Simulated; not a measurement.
A computed series for TiB2: alloy series

The reference is TiB2 (space group P6/mmm, No. 191).

Space group P6/mmm (No. 191); a = b = 3.0320 Å, c = 3.2243 Å, α = β = 90.00°, γ = 120.00°

| atom | site | symmetry | x | y | z |
|---|---|---|---|---|---|
| Ti | 1a | 6/mmm | 0.0000 | 0.0000 | 0.0000 |
| B | 2d | -6m2 | 0.3333 | 0.6667 | 0.5000 |

The other end (x = 1) is HfB2 (space group P6/mmm, No. 191): 9.96 Å³/atom, gap zero.

Hf replaces a fraction x of Ti; each row is one arrangement (x, atoms in the cell, starting space group or random), fully relaxed.

Levels (PAW): PBE (420 eV, scalar-relativistic without spin-orbit coupling); r2SCAN (500 eV, no SOC).

The base cell above is that of PBE; each level relaxes its own structures.

```json
[
 {"case": "x(Hf) = 0.25, 12 atoms, P6/mmm", "shortest interatomic distance, PBE": "1.741 Å", "shortest interatomic distance, r2SCAN": "1.737 Å"},
 {"case": "x(Hf) = 0.25, 12 atoms, Immm", "shortest interatomic distance, PBE": "1.743 Å", "shortest interatomic distance, r2SCAN": "1.738 Å"},
 {"case": "x(Hf) = 0.333, 9 atoms, P6/mmm", "shortest interatomic distance, PBE": "1.733 Å", "shortest interatomic distance, r2SCAN": "1.729 Å"},
 {"case": "x(Hf) = 0.5, 12 atoms, C2/m", "shortest interatomic distance, PBE": "1.751 Å", "shortest interatomic distance, r2SCAN": "___"},
 {"case": "x(Hf) = 0.75, 12 atoms, Pmmm", "shortest interatomic distance, PBE": "1.775 Å", "shortest interatomic distance, r2SCAN": "___"}
]
```

Problem. What belongs in the blanks?

Solution. 
- x(Hf) = 0.5, 12 atoms, C2/m, shortest interatomic distance, r2SCAN: 1.746 Å
- x(Hf) = 0.75, 12 atoms, Pmmm, shortest interatomic distance, r2SCAN: 1.770 Å

PBE lies above r2SCAN in every row, by 0.004 Å to 0.005 Å. They put the cases in the same order.

Each cell is one ordered arrangement of few atoms, which overstates ordering effects compared with a random alloy. Whether these cells are dynamically stable was not tested. The final runs are not spin-polarised.
